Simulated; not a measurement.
**A computed series for AlN: response to strain**

The reference is AlN in the zinc blende structure (space group F-43m, No. 216; a = 4.403 Å). Axes: x, y, z lie along the cube axes.

Strains are applied to the cell and any free atomic positions relax.

Computed with PBE (PAW; 420 eV plane waves; no spin-orbit coupling).

Candidates:
(a) uniaxial strain ε_zz = −2.00 %
(b) uniaxial strain ε_zz = +0.50 %
(c) uniaxial strain ε_zz = −1.50 %
(d) uniaxial strain ε_zz = +2.00 %

Base values:

| Property | Result |
|---|---|
| Smallest direct gap | 3.98 eV |

Problem. Order them by smallest direct gap, highest first.

Solution. (a) uniaxial strain ε_zz = −2.00 % (4.10 eV), (c) uniaxial strain ε_zz = −1.50 % (4.07 eV), (b) uniaxial strain ε_zz = +0.50 % (3.93 eV), (d) uniaxial strain ε_zz = +2.00 % (3.77 eV)

Stability against distortions was not tested. This is not the structure that AlN has at room temperature and ambient pressure.
